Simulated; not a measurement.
The Bader charge of H in a series of structures.

Cell A: a supercell of 108 sites of Al (fcc, Fm-3m) with H off the lattice sites (4 Al at 1.88 Å); spin state with PBE: run without spin, k-point mesh 3×3×3.
```
Al108H
1.0
   12.12333     0.00000     0.00000
    0.00000    12.12333     0.00000
    0.00000     0.00000    12.12333
Al H
108 1
Direct
  0.99978   0.99978   0.99978
  0.99940   0.16616   0.16616
  0.16616   0.99940   0.16616
  0.16616   0.16616   0.99940
  0.99956   0.99956   0.33336
  0.99992   0.16655   0.50007
  0.16655   0.99992   0.50007
  0.16442   0.16442   0.33248
  0.00019   0.00019   0.66662
  0.00019   0.16671   0.83315
  0.16671   0.00019   0.83315
  0.16705   0.16705   0.66629
  0.99956   0.33336   0.99956
  0.99992   0.50007   0.16655
  0.16442   0.33248   0.16442
  0.16655   0.50007   0.99992
  0.99977   0.33317   0.33317
  0.99977   0.50016   0.50016
  0.16734   0.33377   0.49957
  0.16734   0.49957   0.33377
  0.99992   0.33327   0.66678
  0.99956   0.49998   0.83377
  0.16655   0.33327   0.83341
  0.16442   0.50085   0.66891
  0.00019   0.66662   0.00019
  0.00019   0.83315   0.16671
  0.16705   0.66629   0.16705
  0.16671   0.83315   0.00019
  0.99992   0.66678   0.33327
  0.99956   0.83377   0.49998
  0.16442   0.66891   0.50085
  0.16655   0.83341   0.33327
  0.99940   0.66718   0.66718
  0.99978   0.83355   0.83355
  0.16616   0.66718   0.83393
  0.16616   0.83393   0.66718
  0.33336   0.99956   0.99956
  0.33248   0.16442   0.16442
  0.50007   0.99992   0.16655
  0.50007   0.16655   0.99992
  0.33317   0.99977   0.33317
  0.33377   0.16734   0.49957
  0.50016   0.99977   0.50016
  0.49957   0.16734   0.33377
  0.33327   0.99992   0.66678
  0.33327   0.16655   0.83341
  0.49998   0.99956   0.83377
  0.50085   0.16442   0.66891
  0.33317   0.33317   0.99977
  0.33377   0.49957   0.16734
  0.49957   0.33377   0.16734
  0.50016   0.50016   0.99977
  0.32703   0.32703   0.32703
  0.32703   0.50630   0.50630
  0.50630   0.32703   0.50630
  0.50630   0.50630   0.32703
  0.33377   0.33377   0.66599
  0.33317   0.50016   0.83356
  0.50016   0.33317   0.83356
  0.49957   0.49957   0.66599
  0.33327   0.66678   0.99992
  0.33327   0.83341   0.16655
  0.50085   0.66891   0.16442
  0.49998   0.83377   0.99956
  0.33377   0.66599   0.33377
  0.33317   0.83356   0.50016
  0.49957   0.66599   0.49957
  0.50016   0.83356   0.33317
  0.33248   0.66891   0.66891
  0.33336   0.83377   0.83377
  0.50007   0.66678   0.83341
  0.50007   0.83341   0.66678
  0.66662   0.00019   0.00019
  0.66629   0.16705   0.16705
  0.83315   0.00019   0.16671
  0.83315   0.16671   0.00019
  0.66678   0.99992   0.33327
  0.66891   0.16442   0.50085
  0.83377   0.99956   0.49998
  0.83341   0.16655   0.33327
  0.66718   0.99940   0.66718
  0.66718   0.16616   0.83393
  0.83355   0.99978   0.83355
  0.83393   0.16616   0.66718
  0.66678   0.33327   0.99992
  0.66891   0.50085   0.16442
  0.83341   0.33327   0.16655
  0.83377   0.49998   0.99956
  0.66599   0.33377   0.33377
  0.66599   0.49957   0.49957
  0.83356   0.33317   0.50016
  0.83356   0.50016   0.33317
  0.66891   0.33248   0.66891
  0.66678   0.50007   0.83341
  0.83377   0.33336   0.83377
  0.83341   0.50007   0.66678
  0.66718   0.66718   0.99940
  0.66718   0.83393   0.16616
  0.83393   0.66718   0.16616
  0.83355   0.83355   0.99978
  0.66891   0.66891   0.33248
  0.66678   0.83341   0.50007
  0.83341   0.66678   0.50007
  0.83377   0.83377   0.33336
  0.66629   0.66629   0.66629
  0.66662   0.83315   0.83315
  0.83315   0.66662   0.83315
  0.83315   0.83315   0.66662
  0.41667   0.41667   0.41667
```

Cell B: a supercell of 108 sites of Al (fcc, Fm-3m) with one empty Al site amid 12 Al; H off the lattice sites (3 Al at 1.87 Å); the closest two of these centres are 1.6 Å apart; spin state with PBE: run without spin, k-point mesh 3×3×3.
```yaml
crystal:
  lattice:
    - [12.12333, 0.00000, 0.00000]
    - [0.00000, 12.12333, 0.00000]
    - [0.00000, 0.00000, 12.12333]
  atoms:
    - { symbol: Al, position: [0.00007, 0.99955, 0.99955] }
    - { symbol: Al, position: [0.99935, 0.16617, 0.16617] }
    - { symbol: Al, position: [0.16633, 0.99914, 0.16659] }
    - { symbol: Al, position: [0.16633, 0.16659, 0.99914] }
    - { symbol: Al, position: [0.99996, 0.99996, 0.33357] }
    - { symbol: Al, position: [0.00086, 0.16734, 0.49993] }
    - { symbol: Al, position: [0.16660, 0.99997, 0.49977] }
    - { symbol: Al, position: [0.16510, 0.16548, 0.33239] }
    - { symbol: Al, position: [0.00072, 0.99973, 0.66632] }
    - { symbol: Al, position: [0.99989, 0.16667, 0.83345] }
    - { symbol: Al, position: [0.16701, 0.99973, 0.83261] }
    - { symbol: Al, position: [0.16668, 0.16679, 0.66665] }
    - { symbol: Al, position: [0.99996, 0.33357, 0.99996] }
    - { symbol: Al, position: [0.00086, 0.49993, 0.16734] }
    - { symbol: Al, position: [0.16510, 0.33239, 0.16548] }
    - { symbol: Al, position: [0.16660, 0.49977, 0.99997] }
    - { symbol: Al, position: [0.99967, 0.33319, 0.33319] }
    - { symbol: Al, position: [0.99975, 0.50006, 0.50006] }
    - { symbol: Al, position: [0.16837, 0.33535, 0.49990] }
    - { symbol: Al, position: [0.16837, 0.49990, 0.33535] }
    - { symbol: Al, position: [0.00021, 0.33330, 0.66682] }
    - { symbol: Al, position: [0.00148, 0.49981, 0.83185] }
    - { symbol: Al, position: [0.16651, 0.33330, 0.83313] }
    - { symbol: Al, position: [0.16974, 0.49967, 0.66359] }
    - { symbol: Al, position: [0.00072, 0.66632, 0.99973] }
    - { symbol: Al, position: [0.99989, 0.83345, 0.16667] }
    - { symbol: Al, position: [0.16668, 0.66665, 0.16679] }
    - { symbol: Al, position: [0.16701, 0.83261, 0.99973] }
    - { symbol: Al, position: [0.00021, 0.66682, 0.33330] }
    - { symbol: Al, position: [0.00148, 0.83185, 0.49981] }
    - { symbol: Al, position: [0.16974, 0.66359, 0.49967] }
    - { symbol: Al, position: [0.16651, 0.83313, 0.33330] }
    - { symbol: Al, position: [0.00057, 0.66662, 0.66662] }
    - { symbol: Al, position: [0.99986, 0.83347, 0.83347] }
    - { symbol: Al, position: [0.16671, 0.66662, 0.83277] }
    - { symbol: Al, position: [0.16671, 0.83277, 0.66662] }
    - { symbol: Al, position: [0.33323, 0.99941, 0.99941] }
    - { symbol: Al, position: [0.33260, 0.16564, 0.16564] }
    - { symbol: Al, position: [0.49992, 0.00023, 0.16725] }
    - { symbol: Al, position: [0.49992, 0.16725, 0.00023] }
    - { symbol: Al, position: [0.33322, 0.00016, 0.33310] }
    - { symbol: Al, position: [0.33340, 0.16705, 0.49993] }
    - { symbol: Al, position: [0.50023, 0.00016, 0.50012] }
    - { symbol: Al, position: [0.49899, 0.16848, 0.33434] }
    - { symbol: Al, position: [0.33356, 0.99997, 0.66673] }
    - { symbol: Al, position: [0.33340, 0.16734, 0.83248] }
    - { symbol: Al, position: [0.49976, 0.99996, 0.83337] }
    - { symbol: Al, position: [0.50094, 0.16548, 0.66823] }
    - { symbol: Al, position: [0.33322, 0.33310, 0.00016] }
    - { symbol: Al, position: [0.33340, 0.49993, 0.16705] }
    - { symbol: Al, position: [0.49899, 0.33434, 0.16848] }
    - { symbol: Al, position: [0.50023, 0.50012, 0.00016] }
    - { symbol: Al, position: [0.32919, 0.33200, 0.33200] }
    - { symbol: Al, position: [0.50133, 0.33200, 0.50414] }
    - { symbol: Al, position: [0.50133, 0.50414, 0.33200] }
    - { symbol: Al, position: [0.33343, 0.33535, 0.66496] }
    - { symbol: Al, position: [0.33328, 0.50006, 0.83359] }
    - { symbol: Al, position: [0.50015, 0.33319, 0.83367] }
    - { symbol: Al, position: [0.49798, 0.49990, 0.66496] }
    - { symbol: Al, position: [0.33356, 0.66673, 0.99997] }
    - { symbol: Al, position: [0.33340, 0.83248, 0.16734] }
    - { symbol: Al, position: [0.50094, 0.66823, 0.16548] }
    - { symbol: Al, position: [0.49976, 0.83337, 0.99996] }
    - { symbol: Al, position: [0.33343, 0.66496, 0.33535] }
    - { symbol: Al, position: [0.33328, 0.83359, 0.50006] }
    - { symbol: Al, position: [0.49798, 0.66496, 0.49990] }
    - { symbol: Al, position: [0.50015, 0.83367, 0.33319] }
    - { symbol: Al, position: [0.33366, 0.66359, 0.66359] }
    - { symbol: Al, position: [0.33352, 0.83185, 0.83185] }
    - { symbol: Al, position: [0.50003, 0.66682, 0.83313] }
    - { symbol: Al, position: [0.50003, 0.83313, 0.66682] }
    - { symbol: Al, position: [0.66642, 0.00017, 0.00017] }
    - { symbol: Al, position: [0.66562, 0.16771, 0.16771] }
    - { symbol: Al, position: [0.83317, 0.00017, 0.16691] }
    - { symbol: Al, position: [0.83317, 0.16691, 0.00017] }
    - { symbol: Al, position: [0.66609, 0.00023, 0.33341] }
    - { symbol: Al, position: [0.66769, 0.16564, 0.50073] }
    - { symbol: Al, position: [0.83392, 0.99941, 0.50011] }
    - { symbol: Al, position: [0.83311, 0.16725, 0.33341] }
    - { symbol: Al, position: [0.66674, 0.99914, 0.66700] }
    - { symbol: Al, position: [0.66717, 0.16617, 0.83398] }
    - { symbol: Al, position: [0.83379, 0.99955, 0.83326] }
    - { symbol: Al, position: [0.83420, 0.16659, 0.66700] }
    - { symbol: Al, position: [0.66609, 0.33341, 0.00023] }
    - { symbol: Al, position: [0.66769, 0.50073, 0.16564] }
    - { symbol: Al, position: [0.83311, 0.33341, 0.16725] }
    - { symbol: Al, position: [0.83392, 0.50011, 0.99941] }
    - { symbol: Al, position: [0.66486, 0.33434, 0.33434] }
    - { symbol: Al, position: [0.66628, 0.49993, 0.49993] }
    - { symbol: Al, position: [0.83318, 0.33310, 0.50012] }
    - { symbol: Al, position: [0.83318, 0.50012, 0.33310] }
    - { symbol: Al, position: [0.66786, 0.33239, 0.66823] }
    - { symbol: Al, position: [0.66599, 0.49993, 0.83248] }
    - { symbol: Al, position: [0.83337, 0.33357, 0.83337] }
    - { symbol: Al, position: [0.83336, 0.49977, 0.66673] }
    - { symbol: Al, position: [0.66674, 0.66700, 0.99914] }
    - { symbol: Al, position: [0.66717, 0.83398, 0.16617] }
    - { symbol: Al, position: [0.83420, 0.66700, 0.16659] }
    - { symbol: Al, position: [0.83379, 0.83326, 0.99955] }
    - { symbol: Al, position: [0.66786, 0.66823, 0.33239] }
    - { symbol: Al, position: [0.66599, 0.83248, 0.49993] }
    - { symbol: Al, position: [0.83336, 0.66673, 0.49977] }
    - { symbol: Al, position: [0.83337, 0.83337, 0.33357] }
    - { symbol: Al, position: [0.66654, 0.66665, 0.66665] }
    - { symbol: Al, position: [0.66667, 0.83345, 0.83345] }
    - { symbol: Al, position: [0.83360, 0.66632, 0.83261] }
    - { symbol: Al, position: [0.83360, 0.83261, 0.66632] }
    - { symbol: H, position: [0.40740, 0.42593, 0.42593] }
```

All numbers come from an electronic-structure code, plane waves with PAW, the program's default PAW set, cutoff 420 eV. The structures are at rest with PBE, within the held lattices. Neutral cells; Fermi-Dirac smearing of at most 0.10 eV in the solids, energies taken to zero width. Larger cells are relaxed from a start prepared with the learned potential CHGNet, on a coarser mesh till forces fall under 0.03 eV/Å, which some starts already meet. No structure search was made; lower ones may exist. Values are for these cell sizes. A dispersion term ran beside these levels; it doesn't touch the electrons. Electrons of density maxima off the nuclei are shared among the atoms. Mean over the atoms, with the range where they differ; positive means electrons lost.

Task: Give the Bader charge of H (e) at the level PBE, cell by cell.

Result: 
```
system    PBE
------  -----
A       -1.12
B       -0.95
```

With PBE the value of B exceeds that of A by 0.17 e.
